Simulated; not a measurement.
We look at the formation energy of LiH (rock salt, Fm-3m) from the elements. Reaction: Li (bcc) + 1/2 H2 (gas) → LiH (rock salt). A negative value means that the right-hand side lies lower. The value is per atom of the solid.

LiH (rock salt, Fm-3m), 2 atoms in the cell, k-point mesh 14×14×14 on the run's own vectors.
Space group Fm-3m (No. 225); a = 4.007 Å, b = 4.007 Å, c = 4.007 Å, α = 90.00°, β = 90.00°, γ = 90.00°

```tsv
atom	site	symmetry	x	y	z
Li	4a	m-3m	0.0000	0.0000	0.0000
H	4b	m-3m	0.5000	0.5000	0.5000
```
(The calculation used a cell of 2 atoms; values per cell refer to that cell.)

Li (bcc, Im-3m), 1 atom in the cell, k-point mesh 24×24×24 on the run's own vectors. Conventional cell: a = b = c = 3.4393 Å, α = β = γ = 90.00°.

An isolated H2 molecule (singlet) in a box of 11 × 11 × 13 Å.

Plane-wave PAW calculations with the program, its default PAW set, cutoff 420 eV, 500 eV for r2SCAN. The structures are at rest with PBE; other levels are single points on them. HSE06 runs on coarser k-point meshes, mended by the PBE difference between the two meshes. Some cells are metallic or hold partly filled levels, where a hybrid on a coarse mesh is less sure. Neutral cells; Fermi-Dirac smearing of at most 0.10 eV in the solids, energies taken to zero width. The lattices are those relaxed with PBE, so at other levels the solids can be strained, which adds to the spread. A dispersion term (D3(BJ), or D4 for r2SCAN) was computed beside these levels and is taken off wherever the name lacks it. No zero-point or thermal terms.

Give the value at the level r2SCAN.

-0.47 eV/atom, for Li (bcc) + 1/2 H2 (gas) → LiH (rock salt).

What does HSE06 give, and how far is it from r2SCAN?


```csv
Method,value (eV/atom),less r2SCAN
HSE06,-0.45,0.02
```

HSE06 and r2SCAN differ by only 0.02 eV/atom, too little to tell these two apart. Other functionals can lie further off.
